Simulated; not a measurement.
Consider this model of amorphous germanium selenide (Ge₃₆Se₇₂). The frame is taken from the quench, at a set temperature of 300 K (mean kinetic temperature of the stretch 301 K), run with the CHGNet potential and a short-range wall. The volume is set by the preparation, not predicted. It is a model cell: composition and starting density were chosen by hand, and all elements were melted together. Levels lie close to the Fermi energy in this frame, and no moments were tried. The stretch lasted under a few ps.

```
GeSe2
1.0
   14.59554     0.00000     0.00000
    0.00000    14.59554     0.00000
    0.00000     0.00000    14.59554
Ge Se
36 72
Direct
  0.33445   0.55422   0.69884
  0.34457   0.00442   0.09877
  0.61829   0.95214   0.67612
  0.06666   0.14963   0.14180
  0.35204   0.13669   0.31289
  0.72559   0.94353   0.06322
  0.50093   0.87623   0.28820
  0.99933   0.79317   0.88386
  0.73760   0.16307   0.99668
  0.79241   0.40969   0.91973
  0.05167   0.88370   0.54327
  0.41423   0.31855   0.68586
  0.53866   0.49617   0.19079
  0.77577   0.25984   0.41561
  0.82464   0.99130   0.83321
  0.49780   0.71847   0.63705
  0.99286   0.47970   0.87215
  0.62358   0.73054   0.10252
  0.73294   0.67506   0.60133
  0.22210   0.67221   0.00301
  0.69097   0.04539   0.46717
  0.63846   0.30844   0.77784
  0.91961   0.70730   0.42704
  0.43774   0.10974   0.53078
  0.18206   0.38313   0.25791
  0.09210   0.11480   0.65957
  0.06216   0.54992   0.37780
  0.22709   0.04267   0.87633
  0.30219   0.52368   0.10651
  0.80636   0.51441   0.73133
  0.95128   0.06238   0.38949
  0.25132   0.72736   0.58223
  0.14031   0.88748   0.02604
  0.42023   0.63891   0.39777
  0.07245   0.25770   0.82663
  0.69107   0.37352   0.26019
  0.78201   0.14736   0.83364
  0.20183   0.28951   0.40549
  0.30080   0.40705   0.77473
  0.23187   0.20394   0.90515
  0.18454   0.17300   0.30555
  0.86796   0.75285   0.67488
  0.56485   0.33004   0.16615
  0.37283   0.83120   0.65597
  0.08571   0.28501   0.66572
  0.40627   0.28051   0.38239
  0.46173   0.86635   0.13591
  0.23554   0.80374   0.91216
  0.02282   0.62387   0.52433
  0.38009   0.15705   0.14526
  0.35410   0.58226   0.96140
  0.69812   0.95852   0.31965
  0.22354   0.91149   0.16876
  0.68996   0.50498   0.62522
  0.48066   0.25528   0.81316
  0.43265   0.61956   0.15774
  0.45309   0.01321   0.66609
  0.49602   0.39849   0.57889
  0.74152   0.53080   0.25711
  0.99518   0.25944   0.03826
  0.99392   0.81789   0.04875
  0.08988   0.02081   0.96111
  0.04653   0.85269   0.70015
  0.99420   0.39770   0.40239
  0.21935   0.69596   0.16431
  0.54753   0.46018   0.34794
  0.67357   0.55664   0.10306
  0.94629   0.05421   0.22256
  0.92023   0.88716   0.42580
  0.94585   0.62655   0.28671
  0.01157   0.09556   0.79815
  0.26817   0.36850   0.12481
  0.62914   0.76950   0.71366
  0.02339   0.33194   0.18800
  0.82768   0.34773   0.76967
  0.83583   0.41068   0.44091
  0.83101   0.13503   0.51857
  0.11697   0.03634   0.50692
  0.21335   0.54053   0.31896
  0.22241   0.03716   0.70761
  0.86014   0.02435   0.00557
  0.62934   0.93898   0.91643
  0.60609   0.17701   0.68093
  0.78666   0.79007   0.10522
  0.30669   0.56482   0.52732
  0.89010   0.50398   0.01181
  0.58629   0.07420   0.00238
  0.04670   0.63831   0.96046
  0.63604   0.89834   0.52357
  0.37933   0.80112   0.38594
  0.65380   0.32154   0.97188
  0.12288   0.39920   0.91686
  0.83301   0.79213   0.82732
  0.64274   0.29167   0.57333
  0.31633   0.20776   0.57902
  0.96845   0.58014   0.74847
  0.16181   0.79375   0.46429
  0.37653   0.00358   0.40458
  0.60575   0.74563   0.26756
  0.80085   0.24347   0.25859
  0.20443   0.66168   0.72384
  0.37428   0.95513   0.93958
  0.55678   0.68028   0.49102
  0.72313   0.56196   0.86361
  0.75891   0.68286   0.44107
  0.68664   0.04953   0.18472
  0.57680   0.16056   0.43141
  0.49071   0.58369   0.71949
```

Level of theory: PBE, scalar-relativistic without spin-orbit coupling, PAW (unnamed code default set, large-core Se) (plane waves to 420 eV). Sampling: the zone centre alone; Fermi-Dirac width 0.05 eV; no spin polarisation. One k-point is coarse where levels lie close to the Fermi energy, as here: forces can move by some tenths of an eV/Å on a denser mesh.

Question: What static pressure (without the ions' kinetic part) does the frame have on this sampling and cutoff?

Answer: 1.79 GPa

Question: Which atoms bear the largest forces, and how large is the r.m.s. force component?

Answer: Se102 (1.92 eV/Å along [-0.47, 0.88, 0.11]), Ge2 (1.89 eV/Å along [0.55, -0.83, -0.10]), Se47 (1.82 eV/Å along [-0.32, 0.60, -0.73]), Ge29 (1.71 eV/Å along [0.10, 0.91, 0.40]), Ge10 (1.67 eV/Å along [-0.90, 0.40, 0.19]), Ge12 (1.66 eV/Å along [-0.98, -0.12, -0.12]), Ge14 (1.58 eV/Å along [-0.62, 0.07, 0.78]), Ge25 (1.55 eV/Å along [-0.72, 0.15, 0.67]). The r.m.s. component is 0.60 eV/Å.
